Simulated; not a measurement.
Start of a relaxation of (Cd,Sn)S alloy cell CdSn7S8 (rock salt start), prepared with a machine-learned potential:

```yaml
crystal:
  lattice:
    - [0.00000, 5.81962, 5.81962]
    - [5.81962, 0.00000, 5.81962]
    - [5.81962, 5.81962, 0.00000]
  atoms:
    - { symbol: Sn, position: [0.00000, 0.00000, 0.00000] }
    - { symbol: Sn, position: [0.00000, 0.00000, 0.50000] }
    - { symbol: Cd, position: [0.00000, 0.50000, 0.00000] }
    - { symbol: Sn, position: [0.00000, 0.50000, 0.50000] }
    - { symbol: Sn, position: [0.50000, 0.00000, 0.00000] }
    - { symbol: Sn, position: [0.50000, 0.00000, 0.50000] }
    - { symbol: Sn, position: [0.50000, 0.50000, 0.00000] }
    - { symbol: Sn, position: [0.50000, 0.50000, 0.50000] }
    - { symbol: S, position: [0.23836, 0.26164, 0.23836] }
    - { symbol: S, position: [0.23836, 0.26164, 0.76164] }
    - { symbol: S, position: [0.25000, 0.75000, 0.25000] }
    - { symbol: S, position: [0.23836, 0.73836, 0.76164] }
    - { symbol: S, position: [0.76164, 0.26164, 0.23836] }
    - { symbol: S, position: [0.75000, 0.25000, 0.75000] }
    - { symbol: S, position: [0.76164, 0.73836, 0.23836] }
    - { symbol: S, position: [0.76164, 0.73836, 0.76164] }
```

The numbers are results of PBE (plane waves to 420 eV, PAW), not measurements. Spin–orbit coupling is left out. Its k-point mesh 4×4×4, Fermi–Dirac width 0.01 eV.

Held fixed: nothing of the cell; free forces relaxed under 0.03 eV/Å.

**Question.** What does it relax into, and how much energy is released?

**Answer.** The energy falls by 0.093 eV, and the end has space group Fm-3m, which the start had and the run cannot lower.

```yaml
crystal:
  lattice:
    - [0.00000, 5.80862, 5.80862]
    - [5.80862, 0.00000, 5.80862]
    - [5.80862, 5.80862, 0.00000]
  atoms:
    - { symbol: Sn, position: [0.00000, 0.00000, 0.00000] }
    - { symbol: Sn, position: [0.00000, 0.00000, 0.50000] }
    - { symbol: Cd, position: [0.00000, 0.50000, 0.00000] }
    - { symbol: Sn, position: [0.00000, 0.50000, 0.50000] }
    - { symbol: Sn, position: [0.50000, 0.00000, 0.00000] }
    - { symbol: Sn, position: [0.50000, 0.00000, 0.50000] }
    - { symbol: Sn, position: [0.50000, 0.50000, 0.00000] }
    - { symbol: Sn, position: [0.50000, 0.50000, 0.50000] }
    - { symbol: S, position: [0.24497, 0.25503, 0.24497] }
    - { symbol: S, position: [0.24497, 0.25503, 0.75503] }
    - { symbol: S, position: [0.25000, 0.75000, 0.25000] }
    - { symbol: S, position: [0.24497, 0.74497, 0.75503] }
    - { symbol: S, position: [0.75503, 0.25503, 0.24497] }
    - { symbol: S, position: [0.75000, 0.25000, 0.75000] }
    - { symbol: S, position: [0.75503, 0.74497, 0.24497] }
    - { symbol: S, position: [0.75503, 0.74497, 0.75503] }
```
